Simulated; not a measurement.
The parent structure is GaAs in the zinc blende structure (space group F-43m, No. 216; a = 5.659 Å).

Now apply this change: P takes the place of As on all its sites; the structure is relaxed again.

Levels (PAW): PBEsol (420 eV, no SOC); PBEsol+SOC (420 eV, with spin-orbit coupling).

The geometry is relaxed with PBEsol.

```
Quantity                                       Value
--------------------  ------------------------------
PBEsol gap character  indirect, Γ → Γ–X (87 % along)
PBEsol band gap                              1.45 eV
```

With PBEsol+SOC at the same geometry, the hole mass (degenerate bands, along [100]) is 0.14, 0.36 mₑ (at Γ); the gap character remains indirect, Γ → Γ–X (87 % along); the band gap drops by 0.028 eV, from 1.45 eV to 1.43 eV. The threefold valence maximum splits by Δso ≈ 0.09 eV.

Single points use the geometry relaxed with PBEsol. Differences between runs with and without spin-orbit coupling are approximate. Effective masses come from finite differences of ±0.01 Å⁻¹. No phonon test of stability was made.
